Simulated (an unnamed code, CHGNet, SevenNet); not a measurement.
# How the lattice parameter a of PbF₄ (I4/mmm, No. 139) moves with the method

The table lists no measured value.

```csv
level (code),value (Å)
CHGNet 0.3.0,4.368
SevenNet-0,4.372
SevenNet-l3i5,4.374
PBE (unnamed code),…
PBEsol (unnamed code),…
r²SCAN (unnamed code),4.295
```

**Question.** Fill in the missing entries.

**Answer.** 
- PBE (unnamed code), value (Å): 4.379
- PBEsol (unnamed code), value (Å): 4.317

Density-functional levels without +SOC have no spin–orbit coupling. PBE: the cell's volume, not a, is over a tenth larger than the published one, with most of the excess along c: the level's own overestimate first of all, though another phase or state, or a fault of the published cell, is possible. Cutoffs differ between the levels. The unnamed code's density-functional and Hartree–Fock values are scalar-relativistic unless marked +SOC, with PAW data made under PBE.

Machine-learned potentials (CHGNet 0.3.0, SevenNet-0, SevenNet-l3i5) are trained on DFT data: a solid inside that data is no test of them.
